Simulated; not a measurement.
**MgS: stress against strain**

MgS (rock salt, Fm-3m, 17.879 Å³/atom and stress up to 0.01 GPa in the relaxed cell) under an equal strain ε in the (001) plane with the normal axis free, as in a coherent film. PBE in a plane-wave DFT program (PAW, default set), 420 eV, 11×11×11 Γ-centred mesh, Fermi-Dirac smearing 0.05 eV; ions are relaxed, or left where forces stay under 0.02 eV/Å, within the symmetry of each cell. Stress is positive for a compressed cell.

Here s stands for strain and y for stress xx.

```csv
strain (%),stress xx (GPa)
-1.50,2.58
-1.00,1.66
-0.50,0.80
0.00,0.00
0.50,-0.75
1.00,-1.45
1.50,-2.11
3.00,?
```

**Question.** Using a straight line, estimate the missing y at s = 3.00 from the other rows, showing the fit.

**Answer.** Means: s 0, y 0.104. About the means, the sum of products is -10.920 and the sum of squares of s is 7.0000; the slope is their ratio. Least squares gives y = 0.104 - 1.5600·s. Residuals (row less fit): 0.136, -0.004, -0.084, -0.104, -0.074, 0.006, 0.126; standard error 0.107 (degrees of freedom: 5). The slope gives the biaxial elastic modulus of this plane = 156 ± 4 GPa (± standard error of the fit, which holds the terms cut off). At the withheld row, y = 0.104 - 1.5600 × 3.0 = -4.576 GPa. The calculation gives -3.82 GPa, 0.756 GPa above the prediction (11.8 % of the range of y in the table). The row lies outside the fitted rows, so this is an extrapolation. From the scatter of the fitted rows alone, a prediction at this place has a standard error of 0.168 GPa, so the miss is 4.5 times that.

A polynomial of degree 2 through the 12 other runs of the series gives -3.76 there, so most of the miss is curvature that the fit leaves out. Rows are the converged runs of the series near zero and its far end; series whose fitted rows scatter by over a few per cent of the range, as at a crossing or softening among them, aren't shown in this form, nor equations of state whose B0' disagrees with the runs' pressures. Most that stay on the fit to the last digits aren't either.
